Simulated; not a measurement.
Results of r²SCAN+rVV10 (plane waves, PAW) for spinel LiMn2O4.

Settings: plane-wave cutoff 560 eV, 12×12×12 k mesh, Fermi–Dirac smearing 0.05 eV, spin-polarised with parallel moments that ended low-spin (10 μB per Li2Mn4O8 cell), scalar-relativistic PAW data made under PBE.

A third-order Birch–Murnaghan fit to the energies gives V0 = 9.284 Å³/atom, B0 = 164 GPa, B′ = 4.3.

```json
[
 {"V (Å³/atom)": "8.914", "P (GPa)": "[?]"},
 {"V (Å³/atom)": "9.100", "P (GPa)": "3.45"},
 {"V (Å³/atom)": "9.285", "P (GPa)": "-0.02"},
 {"V (Å³/atom)": "9.471", "P (GPa)": "-3.14"},
 {"V (Å³/atom)": "9.657", "P (GPa)": "[?]"}
]
```

Q: Estimate the withheld pressures from this fit; the answers are the runs' own values.

A: 
- 8.914, P (GPa): 7.30
- 9.657, P (GPa): -5.93

The formula P = (3/2) B0 (x^(7/3) − x^(5/3)) [1 + (3/4)(B′ − 4)(x^(2/3) − 1)] with x = V0/V meets the computed pressures within 0.03 GPa when these rounded values are put in.

Note: the magnetic order was assumed, not searched for or taken from measurement; the formula asks for a mixed valence, which symmetry can spread over equal sites; charge order can open a gap; the relaxation could not lower the start's symmetry, so the cell can be a saddle point above a distorted one; the real material has high-spin Mn3+, so this curve belongs to a low-spin state and not to the known ground state; the volume lies 7 % below that of the published cell; functionals without U or exact exchange can leave correlated insulators metallic, so the missing gap need not be real.

Computed values are for the static lattice.

The program is a first-principles code.
